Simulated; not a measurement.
Consider SnTe in the rock salt structure (space group Fm-3m, No. 225).

```
SnTe
1.0
    0.00000     3.20463     3.20463
    3.20463     0.00000     3.20463
    3.20463     3.20463     0.00000
Te Sn
1 1
Direct
  0.00000   0.00000   0.00000
  0.50000   0.50000   0.50000
```

Cartesian axes are those of the cell as printed.

All numbers come from PBE, without spin-orbit coupling, earlier PAW set.

The change: uniaxial strain ε_zz = +2.01 %, all other strain components held at zero, atoms relaxed at fixed cell.

Question: Predict the stress tensor and what it implies for the stiffness.

Answer: Stress of the strained cell less that of the base (GPa, compression positive):
```
  -0.07    0.00    0.00
   0.00   -0.07    0.00
   0.00    0.00   -2.03
```

Then −Δσ_ii/ε with ε = 0.0201 gives secant stiffness values (nonlinear terms included at this strain): C33 ≈ 101 GPa.

As a check, the harmonic strain energy −½ V₀ Δσ:ε is 4.2 meV/atom; the computed energy rise is 4.4 meV/atom.

No phonon test of stability was made.
